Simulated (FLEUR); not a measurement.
Input and output of a self-consistent single point for a (001) slab of Bi (cut from a parent of space group no. 166; 6 atoms in the cell) (FLEUR).

Method: PBE, all-electron FLAPW (FLEUR, film geometry), scalar-relativistic valence run with FLEUR.

The change in words: lattice scaled in the plane by 0.98; dVac: 24.62 bohr → 24.54 bohr; dTilda: 27.12 bohr → 27.04 bohr. Reference geometry:
```
Bi
1.0
    4.48175     0.00000     0.00000
   -2.24087     3.88131     0.00000
    0.00000     0.00000    25.50380
Bi
6
Direct
  0.66667   0.33333   0.31368
  0.00000   0.00000   0.37630
  0.33333   0.66667   0.46869
  0.66667   0.33333   0.53131
  0.00000   0.00000   0.62370
  0.33333   0.66667   0.68632
```

Reference input (self-consistent single point, DFT, PBE, all-electron FLAPW (FLEUR, film geometry), scalar-relativistic valence): Kmax = 3.9 1/bohr; GmaxXC = 15.6 1/bohr; xcFunctional = pbe; jspins = 1; l_soc = F; mode = hist; fermiSmearingEnergy = 0.00367493 Htr; mesh (inpgen div1-3) = 5 5 1; inpgen gamma flag = false; Gmax = 15.6 1/bohr; numbands = 0; maxIterBroyd = 40. This run's input differs from it in these lines:

```diff
@@ -3,4 +3,4 @@
 &input film=t /
-8.4692807645 -0.0000001637 0.0000000000
--4.2346402405 7.3346123757 0.0000000000
+8.2998953674 0.0000002614 0.0000000000
+-4.1499479101 7.1879201062 0.0000000000
 0.0000000000 0.0000000000 26.9595546516 23.9595546516
@@ -45,6 +45,6 @@
       <xi:include xmlns:xi="http://www.w3.org/2001/XInclude" href="sym.xml"> </xi:include>
-      <filmLattice scale="1.0" dVac="24.6200" dTilda="27.1200">
+      <filmLattice scale="1.0" dVac="24.5400" dTilda="27.0400">
          <bravaisMatrixFilm>
-            <row-1>    8.4692807645000006    -0.0000001637000000</row-1>
-            <row-2>   -4.2346402405000001     7.3346123756999999</row-2>
+            <row-1>    8.2998953673999996     0.0000002614000000</row-1>
+            <row-2>   -4.1499479100999999     7.1879201062000000</row-2>
          </bravaisMatrixFilm>
```

Output (repeated stretches shortened):

```
 Iteration:     1   Distance:       4.51527911 me/bohr^3
 Iteration:     2   Distance:       4.26087174 me/bohr^3
 Iteration:     3   Distance:       1.00082689 me/bohr^3
 Iteration:     4   Distance:       0.28954173 me/bohr^3
 Iteration:     5   Distance:       0.26305773 me/bohr^3
   [... 15 lines left out ...]
 Iteration:    21   Distance:       0.00006693 me/bohr^3
 Iteration:    22   Distance:       0.00002324 me/bohr^3
 Iteration:    23   Distance:       0.00002555 me/bohr^3
 Iteration:    24   Distance:       0.00000701 me/bohr^3
 Reset of history
 Run finished successfully
 Stop message:
   Structural relaxation: new displacements generated

[file out, last iteration]
             iter=     25
[...]
          vacuum :                            -0.0028801415
 9990nmzxy=  100
 9992nmzdiff=  153
          vacuum :                            -0.0309817360
          total density-effective poten   -2.3191779644E+05
          vacuum :                            -0.0258925913
          total charge density-energy d   -2.3924786251E+03
 Updated energy parameters for spin:           1
[...]
 fermi energy and band-weighting factors:
   [... 6 lines left out ...]

[...]
FERMIE:
          first approx. to ef    (T=0)  :  -0.158352 htr   (energy of the highest occ. eigenvalue)
          number of occ. states  (T=0)  :        225
          first approx. to seigv (T=0)  : -69.461605 htr
   [... lines left out ...]
FERHIS:  Fermi-Energy by histogram:
          bandgap                     :   0.000818 htr
          charge neutrality (T=0)     :   0.000000    (zero if the highest occ. eigenvalue is "entirely" occupied)
     EF_NEWTON:  Adjust Fermi-Energy by Newton-Method.
 Direct bandgap for spin            1 :    3.0268590045122168E-002  Htr
 ---->    free energy=                   -129489.3447263135 htr
   [... lines left out ...]
 TOTAL FORCE FOR ATOM TYPE=  1  X= -4.150   Y=  2.396   Z= -8.980
                       FX_TOT= 0.000000 FY_TOT= 0.000000 FZ_TOT=-0.012872
 TOTAL FORCE FOR ATOM TYPE=  2  X=  0.000   Y=  0.000   Z= -5.962
                       FX_TOT= 0.000000 FY_TOT= 0.000000 FZ_TOT= 0.005700
 TOTAL FORCE FOR ATOM TYPE=  3  X=  4.150   Y= -2.396   Z= -1.509
                       FX_TOT= 0.000000 FY_TOT= 0.000000 FZ_TOT=-0.006490
```

The run converged in 24 iterations. FLEUR gives forces in its relaxation mode, with a further iteration, so its stop message speaks of a relaxation. Against the reference run the free energy goes up by 29.8 meV/atom and the largest force goes from 0.354 to 0.662 eV/Å.

The starting cell has typed, rounded lattice constants, without a prior relaxation at this level. The slab is cut from that crystal, and its faces are unrelaxed. Its lattice was rescaled in the plane by a random factor within 2.5 % of one. For this run, on top of that: lattice scaled in the plane by 0.98. Spin-orbit coupling is off. Values depend on the basis (sphere radii, cutoffs, local orbitals), which need not be converged. The log's line on a gap gives a spacing of levels on this mesh, which the program prints for metals too.

Cost on one core of a shared machine: roughly 3 min.
